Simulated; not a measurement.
Levels about the gap of amorphous zirconia (Zr₂₄O₄₈) (72 atoms in a cell of 940 Å³, 5.22 g/cm³; zone centre alone, so wide bands show as single levels with stretches between that a denser mesh fills), at the geometry that PBE relaxed, where it gives 0.0 GPa on a denser mesh. The participation number counts the atoms over which a state spreads; weights are charges in smoothed Voronoi cells. The levels come from a single point, so bond lengths are those of that geometry. Method of the levels: PBE, scalar-relativistic without spin-orbit coupling. Sampling: the zone centre alone; Fermi-Dirac width 0.02 eV; no spin polarisation. At PBE the levels at the filled edge of the gap are localised (band-tail or defect states).

It comes from a melt-quench run on a machine-learned potential (CHGNet), relaxed afterwards by DFT. O atoms were pushed apart under 1.9 Å during the dynamics, to hinder bonds among them. The hot cell started wider than the set density and was brought back towards it in steps. It is the lowest in DFT energy of 2 quenches. It is a model cell: composition and starting density were chosen by hand, and all elements were melted together. No dispersion term was used. A short ab initio anneal came between quench and relaxation. Its density started from a set value of 4.92 and ended at 5.22 g/cm³. Cooling (nominally 240 K/ps over its main leg) ran many orders faster than in experiment, which tends to leave more defects and strain. Values belong to this one cell and scatter from quench to quench. The volume was free in the relaxation, at fixed shape. Stress components on the final sampling reach 2.1 GPa.

```csv
"E - E(highest filled), eV",filling,participation number,largest on,weight O,weight Zr
-0.47,filled,20.1,"O, 3 neighbours",0.95,0.05
-0.38,filled,23.1,"O, 3 neighbours",0.94,0.06
-0.36,filled,16.7,"O, 2 neighbours",0.95,0.05
-0.31,filled,13.1,"O, 2 neighbours",0.94,0.06
-0.19,filled,17.7,"O, 3 neighbours",0.95,0.05
-0.12,filled,11.4,"O, 3 neighbours",0.94,0.06
0.00,filled,9.0,"O, 3 neighbours",0.95,0.05
3.51,empty,15.3,"Zr, 7 neighbours",0.34,0.66
3.65,empty,22.4,"Zr, 6 neighbours",0.35,0.65
3.75,empty,32.3,"Zr, 6 neighbours",0.33,0.67
3.78,empty,20.4,"Zr, 6 neighbours",0.34,0.66
3.86,empty,30.6,"Zr, 6 neighbours",0.34,0.66
3.87,empty,18.0,"Zr, 7 neighbours",0.31,0.69
3.91,empty,24.3,"Zr, 5 neighbours",0.33,0.67
```

Most localised among these is the filled level at +0.00 eV, on a O atom, which has 3 neighbours (Zr 1.98 Å, Zr 2.06 Å, Zr 2.26 Å).
